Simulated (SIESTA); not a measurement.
## Worked example: self-consistent single point of InSb (F-43m, 2 atoms in the cell) in SIESTA

Method of the run: LDA PW92, numerical atomic orbitals DZP, PseudoDojo LDA standard norm-conserving potentials (rewritten from UPF to PSML) (SIESTA).

The input file:

```
# files in the folder: In.psml Sb.psml (PseudoDojo LDA standard)
SystemName  InSb
SystemLabel siesta

NumberOfAtoms                2
NumberOfSpecies              2
%block ChemicalSpeciesLabel
  1 49 In
  2 51 Sb
%endblock ChemicalSpeciesLabel
LatticeConstant              4.568306 Ang
%block LatticeVectors
     0.000000000    0.707106748    0.707106748
     0.707106748    0.000000000    0.707106748
     0.707106748    0.707106748    0.000000000
%endblock LatticeVectors
AtomicCoordinatesFormat      ScaledCartesian
%block AtomicCoordinatesAndAtomicSpecies
     0.000000000    0.000000000    0.000000000  1
     0.353553374    0.353553374    0.353553374  2
%endblock AtomicCoordinatesAndAtomicSpecies

XC.functional                LDA
XC.authors                   PW92
PAO.BasisSize                DZP
PAO.EnergyShift              0.01 Ry
MeshCutoff                   350 Ry
%block kgrid.MonkhorstPack
    7   0   0  0.0
    0   7   0  0.0
    0   0   7  0.0
%endblock kgrid.MonkhorstPack
OccupationFunction           FD
ElectronicTemperature        116.05 K

MaxSCFIterations             150
SCF.Mixer.Method             Pulay
SCF.Mixer.Weight             0.1
SCF.Mixer.History            6
SCF.DM.Tolerance             1.0E-04
Diag.ParallelOverK           true
WriteForces                  true
```

Output, abridged:

```
reinit: Reading from file input.fdf

reinit: System Name: InSb
reinit: System Label: siesta

coor:   Atomic-coordinates input format  =     Cartesian coordinates
coor:                                          (in units of alat)

siesta: Atomic coordinates (Bohr) and species
siesta:      0.00000   0.00000   0.00000  1        1
siesta:      3.05217   3.05217   3.05217  2        2

siesta: System type = bulk

initatomlists: Number of atoms, orbitals, and projectors:      2    36    36

siesta: ******************** Simulation parameters ****************************
redata: Spin configuration                          = none
redata: Time-Reversal Symmetry                      = T
redata: Number of Atomic Species                    =        2
redata: Mesh Cutoff                                 =   350.0000 Ry
redata: Net charge of the system                    =     0.0000 |e|
redata: Min. number of SCF Iter                     =        0
redata: Max. number of SCF Iter                     =      150
redata: SCF convergence failure will abort job
redata: SCF mix quantity                            = Hamiltonian
redata: Mix DM or H after convergence               =   F
redata: Recompute H after scf cycle                 =   F
redata: Mix DM in first SCF step                    =   T
redata: No kicks to SCF
redata: DM Mixing Weight for Kicks                  =     0.5000
redata: Require Harris convergence for SCF          =   F
redata: Harris energy tolerance for SCF             =     0.000100 eV
redata: Require DM convergence for SCF              =   T
redata: DM tolerance for SCF                        =     0.000100
redata: Require EDM convergence for SCF             =   F
redata: EDM tolerance for SCF                       =     0.001000 eV
redata: Require H convergence for SCF               =   T
redata: Hamiltonian tolerance for SCF               =     0.001000 eV
redata: Require (free) Energy convergence for SCF   =   F
redata: (free) Energy tolerance for SCF             =     0.000100 eV
redata: Using DFT-D3 dispersion                     =   F
redata: Using Saved Data (generic)                  =   F
redata: Method of Calculation                       = Diagonalization
redata: Electronic Temperature                      =   116.0500 K
redata: Number of TDED substeps                     =        3
redata: Dynamics option                             = Single-point calculation
redata: Save all siesta data in one NC              =   F
redata: ***********************************************************************

%block SCF.Mixers
  Pulay
%endblock SCF.Mixers

%block SCF.Mixer.Pulay
  # Mixing method
  method pulay
  variant stable

  # Mixing options
  weight 0.1000
  weight.linear 0.1000
  history 6
%endblock SCF.Mixer.Pulay

DM_history_depth set to one: no extrapolation allowed by default for geometry relaxation
Size of DM history Fstack: 1
Total number of electrons:    28.000000
Total ionic charge:    28.000000

* ProcessorY, Blocksize:    1  37

* Orbital distribution balance (max,min):    36    36

 Kpoints in:          196 . Kpoints trimmed:          172

siesta: k-grid: Number of k-points = 172
siesta: k-points from Monkhorst-Pack grid
siesta: k-cutoff (effective) =    15.989 Ang
siesta: k-point supercell and displacements
siesta: k-grid:     7     0     0      0.000
siesta: k-grid:     0     7     0      0.000
siesta: k-grid:     0     0     7      0.000

diag: Algorithm                                     = D&C
diag: Parallel over k                               =   F
diag: Use parallel 2D distribution                  =   F
diag: Parallel block-size                           = 37
diag: Parallel distribution                         =     1 x     1
diag: Used triangular part                          = Lower
diag: Absolute tolerance                            =  0.100E-15
diag: Orthogonalization factor                      =  0.100E-05
diag: Memory factor                                 =  1.0000

superc: Internal auxiliary supercell:     5 x     5 x     5  =     125
superc: Number of atoms, orbitals, and projectors:    250   4500   4500

                        Single-point calculation

superc: Internal auxiliary supercell:     5 x     5 x     5  =     125
superc: Number of atoms, orbitals, and projectors:    250   4500   4500

outcell: Unit cell vectors (Ang):
        0.000000    3.230280    3.230280
        3.230280    0.000000    3.230280
        3.230280    3.230280    0.000000

outcell: Cell vector modules (Ang)   :    4.568306    4.568306    4.568306
outcell: Cell angles (23,13,12) (deg):     60.0000     60.0000     60.0000
outcell: Cell volume (Ang**3)        :     67.4141
new_DM -- step:     1
Initializing Density Matrix...

Attempting to read DM from file... Failed...
DM filled with atomic data:

InitMesh: MESH = 48 x 48 x 48 = 110592
InitMesh: Mesh cutoff (required, used) =   350.000   457.684 Ry

stepf: Fermi-Dirac step function

        iscf     Eharris(eV)        E_KS(eV)     FreeEng(eV)     dDmax    Ef(eV) dHmax(eV)
   scf:    1    -4269.591230    -4268.911520    -4268.911527  1.300760 -3.656479  3.863834
   scf:    2    -4269.089024    -4269.001847    -4269.001921  0.021726 -3.718682  3.223345
   scf:    3    -4269.340138    -4269.206741    -4269.206852  0.098921 -3.895888  0.642191
   scf:    4    -4269.213127    -4269.211135    -4269.211246  0.018960 -3.956458  0.340236
   scf:    5    -4269.213303    -4269.212269    -4269.212380  0.003436 -3.950775  0.217982
   scf:    6    -4269.213500    -4269.213056    -4269.213168  0.006099 -3.922390  0.022336
   scf:    7    -4269.213069    -4269.213065    -4269.213176  0.000707 -3.923827  0.002239
   scf:    8    -4269.213065    -4269.213065    -4269.213176  0.000046 -3.923729  0.000727

SCF Convergence by DM+H criterion
max |DM_out - DM_in|         :     0.0000456644
max |H_out - H_in|      (eV) :     0.0007274635
SCF cycle converged after 8 iterations

Using DM_out to compute the final energy and forces

siesta: E_KS(eV) =            -4269.2131

siesta: E_KS - E_eggbox =     -4269.2131

siesta: Atomic forces (eV/Ang):
     1   -0.000000   -0.000000   -0.000000
     2   -0.000000   -0.000000   -0.000000
   Tot   -0.000000   -0.000000   -0.000000
   Max    0.000000
   Res    0.000000    sqrt( Sum f_i^2 / 3N )
   Max    0.000000    constrained

Stress tensor Voigt[x,y,z,yz,xz,xy] (kbar):        2.54        2.54        2.54       -0.00       -0.00       -0.00
(Free)E + p*V (eV/cell)    -4269.3200
Target enthalpy (eV/cell)    -4269.2132

siesta: Program's energy decomposition (eV):
siesta: Ebs     =      -579.253050
siesta: Eions   =      5310.900166
siesta: Ena     =       497.241322
siesta: Ekin    =      2571.897917
siesta: Enl     =      -912.293021
siesta: Eso     =         0.000000
siesta: Edftu   =         0.000000
siesta: DEna    =        28.493889
siesta: DUscf   =         0.577835
siesta: DUext   =         0.000000
siesta: Ex      =     -1051.775024
siesta: Ec      =       -92.455818
siesta: Exc     =     -1144.230842
siesta: Eharris =     -4269.213065
siesta: Etot    =     -4269.213065
siesta: FreeEng =     -4269.213176

siesta: Stress tensor (static) (eV/Ang**3):
siesta:     0.001584   -0.000000   -0.000000
siesta:    -0.000000    0.001584   -0.000000
siesta:    -0.000000   -0.000000    0.001584

siesta: Cell volume =         67.414063 Ang**3

siesta: Pressure (static):
siesta:                Solid            Molecule  Units
siesta:          -0.00001725         -0.00001725  Ry/Bohr**3
siesta:          -0.00158425         -0.00158425  eV/Ang**3
siesta:          -2.53824969         -2.53824969  kBar
```

The run converged in 8 iterations.

The starting cell has typed, rounded lattice constants, without a prior relaxation at this level. Its lattice was rescaled by up to half a per cent. Values carry the incompleteness of an atom-centred basis. The run gives no clean gap (levels at the Fermi energy touch, overlap or are partly filled at this smearing), which alone does not show that the compound is a metal.

Cost on one core of a shared machine: roughly 30 s.
